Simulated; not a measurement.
## 3 layers of MoSSe, started at parallel, no shift (MoSSe trigonal-prismatic (1H); facing S atop Se, which symmetry holds and which is mostly a maximum against sliding)

Values marked by level come from PBE+D3(BJ) (plane waves to 420 eV, PAW); PBE+D3(BJ) with spin-orbit coupling (plane waves to 420 eV, PAW). Geometries and values that name no level are of the first. Values not marked SOC have no spin–orbit coupling; the runs are not spin-polarised; PBE gaps are too small against experiment. Its k-point mesh 12×12×1, Fermi–Dirac width 0.01 eV. A dipole correction is on.

The gap between facing atomic planes is 3.57, 3.57 Å and the step of the vacuum level across the stack (top less bottom) is -2.12 eV. The PBE gap over the mesh and listed points off it is 0.31 eV, indirect (valence edge at Γ, conduction edge at K; the smallest direct gap, at K, is 0.32 eV), and the valence and conduction edges under the vacuum level of the lower face is 6.00 and 5.69 eV. The PBE+SOC gap at the same geometry is 0.22 eV.

```yaml
crystal:
  lattice:
    - [3.21714, 0.00000, 0.00000]
    - [-1.60857, 2.78612, 0.00000]
    - [0.00000, 0.00000, 33.95000]
  atoms:
    - { symbol: S, position: [0.66667, 0.33333, 0.25148] }
    - { symbol: Mo, position: [0.33333, 0.66667, 0.29665] }
    - { symbol: Se, position: [0.66667, 0.33333, 0.34697] }
    - { symbol: S, position: [0.66667, 0.33333, 0.45224] }
    - { symbol: Mo, position: [0.33333, 0.66667, 0.49734] }
    - { symbol: Se, position: [0.66667, 0.33333, 0.54765] }
    - { symbol: S, position: [0.66667, 0.33333, 0.65291] }
    - { symbol: Mo, position: [0.33333, 0.66667, 0.69802] }
    - { symbol: Se, position: [0.66667, 0.33333, 0.74836] }
```
